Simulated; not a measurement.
Start of a relaxation of a one-dimensional SrO body, 2 atoms a period:

```yaml
crystal:
  lattice:
    - [11.00000, 0.00000, 0.00000]
    - [0.00000, 11.00000, 0.00000]
    - [0.00000, 0.00000, 4.64400]
  atoms:
    - { symbol: Sr, position: [0.50000, 0.50000, 0.00000] }
    - { symbol: O, position: [0.50000, 0.50000, 0.50000] }
```

Method: PBE (plane waves to 420 eV, PAW). Mesh 1×1×66. No spin polarisation. Isolated but for its images some 11 Å away. A hypothetical model. Fermi–Dirac width 0.02 eV. Atoms and the period are free, but the start's symmetry keeps the chain straight and evenly spaced, so buckling isn't tested.

What does it relax into, and how much energy is released?

The free energy falls by 0.078 eV a period.

```yaml
crystal:
  lattice:
    - [11.00000, 0.00000, 0.00000]
    - [0.00000, 11.00000, 0.00000]
    - [0.00000, 0.00000, 4.48205]
  atoms:
    - { symbol: Sr, position: [0.50000, 0.50000, 0.00000] }
    - { symbol: O, position: [0.50000, 0.50000, 0.50000] }
```
